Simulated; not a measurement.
Starting structure for Ni on the (0001) surface of wurtzite GaN (2x2 N adatom at H3; a constructed slab, bottom: 3 H on 4 bottom sites), one in a cell of 36 Å², started at the site 'over Ga at depth 1.1 Å'.

Host crystal: wurtzite GaN, with a band gap (PBE, scalar-relativistic without spin-orbit coupling).

```yaml
crystal:
  lattice:
    - [6.43695, 0.00000, 0.00000]
    - [-3.21848, 5.57456, 0.00000]
    - [0.00000, 0.00000, 32.50000]
  atoms:
    - { symbol: N, position: [0.33363, 0.16637, 0.33318] }
    - { symbol: N, position: [0.83274, 0.16638, 0.33321] }
    - { symbol: N, position: [0.33362, 0.66726, 0.33321] }
    - { symbol: N, position: [0.83335, 0.66665, 0.33094] }
    - { symbol: Ga, position: [0.16669, 0.33331, 0.35248] }
    - { symbol: Ga, position: [0.67403, 0.34816, 0.35132] }
    - { symbol: Ga, position: [0.15184, 0.82597, 0.35132] }
    - { symbol: Ga, position: [0.67410, 0.82590, 0.35124] }
    - { symbol: N, position: [0.16667, 0.33333, 0.41225] }
    - { symbol: N, position: [0.66667, 0.33333, 0.41225] }
    - { symbol: N, position: [0.16667, 0.83333, 0.41225] }
    - { symbol: N, position: [0.66667, 0.83333, 0.41225] }
    - { symbol: Ga, position: [0.33333, 0.16667, 0.43213] }
    - { symbol: Ga, position: [0.83333, 0.16667, 0.43213] }
    - { symbol: Ga, position: [0.33333, 0.66667, 0.43213] }
    - { symbol: Ga, position: [0.83333, 0.66667, 0.43213] }
    - { symbol: N, position: [0.33312, 0.16688, 0.49233] }
    - { symbol: N, position: [0.83456, 0.16848, 0.49280] }
    - { symbol: N, position: [0.33152, 0.66544, 0.49280] }
    - { symbol: N, position: [0.83413, 0.66587, 0.49286] }
    - { symbol: Ga, position: [0.16833, 0.33167, 0.51330] }
    - { symbol: Ga, position: [0.66339, 0.33175, 0.51312] }
    - { symbol: Ga, position: [0.16825, 0.83661, 0.51312] }
    - { symbol: Ga, position: [0.66669, 0.83331, 0.51197] }
    - { symbol: N, position: [0.16996, 0.33004, 0.57403] }
    - { symbol: N, position: [0.65995, 0.32997, 0.57393] }
    - { symbol: N, position: [0.17003, 0.84005, 0.57393] }
    - { symbol: N, position: [0.66659, 0.83341, 0.57190] }
    - { symbol: Ga, position: [0.33334, 0.16666, 0.59999] }
    - { symbol: Ga, position: [0.83436, 0.16897, 0.59168] }
    - { symbol: Ga, position: [0.33103, 0.66564, 0.59168] }
    - { symbol: Ga, position: [0.83445, 0.66555, 0.59162] }
    - { symbol: N, position: [0.33330, 0.16670, 0.66634] }
    - { symbol: N, position: [0.83112, 0.16239, 0.65147] }
    - { symbol: N, position: [0.33761, 0.66888, 0.65147] }
    - { symbol: N, position: [0.83120, 0.66880, 0.65142] }
    - { symbol: Ga, position: [0.14780, 0.35220, 0.67976] }
    - { symbol: Ga, position: [0.70424, 0.35218, 0.67976] }
    - { symbol: Ga, position: [0.14782, 0.79576, 0.67976] }
    - { symbol: Ga, position: [0.66668, 0.83332, 0.66007] }
    - { symbol: H, position: [0.33200, 0.16800, 0.30162] }
    - { symbol: H, position: [0.83602, 0.16807, 0.30164] }
    - { symbol: H, position: [0.33193, 0.66398, 0.30164] }
    - { symbol: N, position: [0.99993, 0.50007, 0.71480] }
    - { symbol: Ni, position: [0.14780, 0.35219, 0.75726] }
```

Calculation: PBE (plane waves to 420 eV, PAW).

Slab: 45 atoms, 13.4 Å thick at the start with caps and adatoms under the adsorbate (thin: gaps and levels are the slab's own); k 4x4x1, smearing 0.01 eV, dipole-corrected; 23 atoms held, the rest relaxed; symmetry of the start imposed; spin-polarised, no spin-orbit, no U, no dispersion correction. Held atoms (counted from 1): 1, 2, 3, 4, 5, 6, 7, 8, 9, 10, 11, 12, 13, 14, 15, 16, 17, 18, 19, 20, 41, 42, 43.

Question: Which atoms move most when this structure relaxes, how far, and what energy is gained?

Answer: the energy falls by 1.54 eV; the adsorbate broke or entered a bond of the host. The run ends with a moment of 0.0 μB a cell. At the end it is bonded to Ga + N. In PBE it is, or lies within 0.03 eV of, the lowest of the starts that converged. Moves over a fifth of the largest (Å, atoms counted from 1):

| atom | Δx | Δy | Δz |
|---|---|---|---|
| Ni45 | -0.63 | 0.36 | -0.38 |
| N44 | -0.51 | 0.29 | 0.19 |
| Ga37 | 0.20 | -0.11 | 0.03 |

Path of the relaxation:

```
step  E − E_final (eV)
----  ----------------
1                1.542
2                0.937
3                0.466
4                0.219
6                0.031
7                0.001
8                0.000
9                0.000
```
